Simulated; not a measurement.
The starting structures come from a database of crystals and need not be the phases stable at ambient conditions.

Here is the system:

```
CELL_PARAMETERS angstrom
      4.00239     0.00000     0.00000
     -2.00120     3.46617     0.00000
      0.00000     0.00000     6.57780
ATOMIC_POSITIONS crystal
  Al 0.33333 0.66667 0.00068
  Al 0.66667 0.33333 0.50068
  As 0.33333 0.66667 0.37532
  As 0.66667 0.33333 0.87532
```

Space group of this cell: P6_3mc, wurtzite. The cell is taken as given.

All values below come from PBEsol (plane waves, PAW).

The current runs along the normal of the first two printed vectors; no spin-orbit coupling. Scaled by the factor s: the length along the current (ions clamped). Meshes 12×12×6 and 12×12 across the current in all rows.

| s | mean pressure (GPa) | slowest mid-gap decay constant κ (1/Å) |
|---|---|---|
| 0.97 | 2.5 | ? |
| 1.00 | 0.1 | 0.108 |
| 1.03 | -1.9 | 0.094 |

### Question
Take the slope of the slowest mid-gap decay constant κ against ln s from the two given rows, extrapolate to s = 0.97, and say what the run there gives.

### Answer
Slope = (0.094 − 0.108) / ln 1.03 = -0.474 1/Å. The line gives 0.108 + (-0.474) × ln 0.97 = 0.122 1/Å. The run gives 0.118 1/Å, 0.004 1/Å under the line, 31 % of the predicted step.
